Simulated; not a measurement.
Here is the system:

```yaml
crystal:
  lattice:
    - [0.00000, 2.73515, 2.81721]
    - [2.73515, 0.00000, 2.81721]
    - [2.73515, 2.73515, 0.00000]
  atoms:
    - { symbol: Si, position: [0.00000, 0.00000, 0.00000] }
    - { symbol: Si, position: [0.25000, 0.25000, 0.25000] }
```

No spin polarisation.

Calculations: PBE, no spin-orbit coupling. k-mesh 10×10×10 (Γ-centred); smearing 0.05 eV (Fermi–Dirac).

Task: What band gap does the calculation give?

Result: 0.51 eV.

Task: Estimate the smallest direct gap.

Result: 2.34 eV.

Task: What electron mass does the calculation give?

Result: 0.98 mₑ along k, 0.20 mₑ across (off the special points).

The cells carry an imposed strain or load. Effective masses come from finite differences of ±0.01 Å⁻¹. Along k means along the line from Γ to the band edge. No phonon test of stability was made. The cell was made from Si in the diamond structure (space group Fd-3m, No. 227) by this change: uniaxial strain ε_zz = +3.00 %.
